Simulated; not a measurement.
Consider a 24-atom cell of (Zr,Ce)O2 started in the monoclinic (baddeleyite) structure, site fractions Zr 0.750, Ce 0.250, short-range order +0.05 among the nearest mixed sites of the first mixed sublattice (0 is random, a negative value favours unlike neighbours), space group P-1 at the end. Its start:

```yaml
crystal:
  lattice:
    - [10.49671, -0.01899, -1.64894]
    - [-0.00871, 5.35810, 0.00613]
    - [-0.00078, 0.00632, 5.48834]
  atoms:
    - { symbol: Zr, position: [0.14230, 0.45783, 0.70963] }
    - { symbol: Zr, position: [0.63512, 0.46493, 0.70619] }
    - { symbol: Zr, position: [0.35770, 0.54217, 0.29037] }
    - { symbol: Zr, position: [0.86488, 0.53507, 0.29381] }
    - { symbol: Zr, position: [0.35749, 0.95659, 0.78505] }
    - { symbol: Ce, position: [0.86932, 0.96406, 0.79161] }
    - { symbol: Zr, position: [0.14251, 0.04341, 0.21495] }
    - { symbol: Ce, position: [0.63068, 0.03594, 0.20839] }
    - { symbol: O, position: [0.04748, 0.17054, 0.85967] }
    - { symbol: O, position: [0.52716, 0.17844, 0.83509] }
    - { symbol: O, position: [0.45252, 0.82946, 0.14033] }
    - { symbol: O, position: [0.97284, 0.82156, 0.16491] }
    - { symbol: O, position: [0.46674, 0.68448, 0.64747] }
    - { symbol: O, position: [0.97139, 0.64956, 0.64925] }
    - { symbol: O, position: [0.03326, 0.31552, 0.35253] }
    - { symbol: O, position: [0.52861, 0.35044, 0.35075] }
    - { symbol: O, position: [0.22294, 0.74148, 0.97118] }
    - { symbol: O, position: [0.72442, 0.73286, 0.98125] }
    - { symbol: O, position: [0.27706, 0.25852, 0.02882] }
    - { symbol: O, position: [0.77558, 0.26714, 0.01875] }
    - { symbol: O, position: [0.27226, 0.24331, 0.52305] }
    - { symbol: O, position: [0.77047, 0.25837, 0.51950] }
    - { symbol: O, position: [0.22774, 0.75669, 0.47694] }
    - { symbol: O, position: [0.72953, 0.74163, 0.48050] }
```

Level of theory: PBE (plane waves to 420 eV, PAW). Spin–orbit coupling is left out; the runs are not spin-polarised; PBE gaps are too small against experiment; cerium has no Hubbard term. Its k-point mesh 2×4×4, Fermi–Dirac width 0.01 eV.

### Question
Predict the alloy's volume, bond lengths and gap.

### Answer
The volume per atom is 12.70 Å³ and the O–Zr bonds (within 1.22 times the sum of covalent radii) is 2.191 Å on average, from 2.037 to 2.380 (42). The Ce–O bonds (within 1.22 times the sum of covalent radii) is 2.297 Å on average, from 2.189 to 2.390 (14). The PBE gap over the mesh and listed points off it comes out as 1.98 eV.
